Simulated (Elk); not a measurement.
**Converging shifted k-point meshes: Pt (Fm-3m, 1 atom in the cell)**

```
Pt
1.0
    0.00000     1.95412     1.95412
    1.95412     0.00000     1.95412
    1.95412     1.95412     0.00000
Pt
1
Direct
  0.00000   0.00000   0.00000
```

Level of theory: PBEsol, all-electron FP-LAPW, Elk's shipped species files, LAPW+lo basis in Elk 10.2.4.

Base settings: xctype = 22; rgkmax = 8; stype = 3; swidth = 0.00367493 Ha; ngridk = 8 8 8; gmaxvr = 14 1/bohr; nxoapwlo = 1; rmtscf = 0.88.

In this ladder: vkloff = 0.5 0.5 0.5.

Only quantities that move along the ladder and can be compared are tabulated.

The starting cell has typed, rounded lattice constants, without a prior relaxation at this level. Its lattice was rescaled by up to half a per cent. Spin polarisation is off. Values depend on the basis (sphere radii, cutoffs, local orbitals), which need not be converged.

| ngridk | free energy less the last step's (meV/atom) |
|---|---|
| 2 2 2 | -207.63 |
| 4 4 4 | 3.57 |
| 6 6 6 | -8.06 |
| 8 8 8 | 2.10 |
| 10 10 10 | 0.68 |
| 12 12 12 | -0.98 |
| 15 15 15 | -0.17 |
| 19 19 19 | 0.33 |
| 21 21 21 | -0.21 |
| 25 25 25 | 0.00 |

Coarsest ngridk that holds the free energy within 0.5 meV/atom of the last step, with all finer ones: 15 15 15; the step before is off by 0.98 meV/atom.
